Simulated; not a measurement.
## SiS2 (Ibam, No. 72)

Calculation: PBEsol (PAW).

Settings: plane-wave cutoff 520 eV, 8×8×8 k mesh, Fermi–Dirac smearing 0.01 eV, scalar-relativistic PAW data made under PBE.

Cell (relaxed at this level):

```
CELL_PARAMETERS angstrom
     -3.01408     4.69322     2.77254
      3.01408    -4.69322     2.77254
      3.01408     4.69322    -2.77254
ATOMIC_POSITIONS crystal
  S  0.12069 0.19424 0.31493
  S  0.87931 0.80576 0.68507
  S  0.62069 0.30576 0.92644
  S  0.37931 0.69424 0.07356
  Si 0.75000 0.75000 0.00000
  Si 0.25000 0.25000 0.00000
```

| Item | Value |
|---|---|
| band gap | 2.80 eV (indirect) |
| smallest direct gap on the k points sampled | 2.94 eV |
| Γ–Γ gap | 3.98 eV |

Note: the volume lies 6 % above that of the published cell.

The computed numbers hold no vibrational or temperature effects.

The result took very roughly 60 core-seconds.
